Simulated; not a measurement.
**LaPtSi (space group I4_1md, No. 109; a cell from a computed database, its experimental status unchecked)**

Space group I4₁md (No. 109); a = b = 4.2320 Å, c = 14.4667 Å, α = β = γ = 90.00°

```
atom  site  symmetry       x       y       z
----  ----  --------  ------  ------  ------
La      4a      2mm.  0.0000  0.0000  0.3297
Si      4a      2mm.  0.0000  0.0000  0.7496
Pt      4a      2mm.  0.0000  0.0000  0.9176
```
(The calculation used a cell of 6 atoms; values per cell refer to that cell.)

Level of theory: PBEsol/PAW, spin-orbit coupling left out. Settings: 15×15×15 k-points, 0.05 eV Fermi–Dirac smearing.

```yaml
volume_per_atom: 21.59 Å³
density: 9.28 g/cm³
band_gap: zero
total_energy: -6390.011 eV/atom (σ→0; compares only within this code and set-up)
```

Whether these cells are dynamically stable was not tested. All final runs are without spin polarisation.
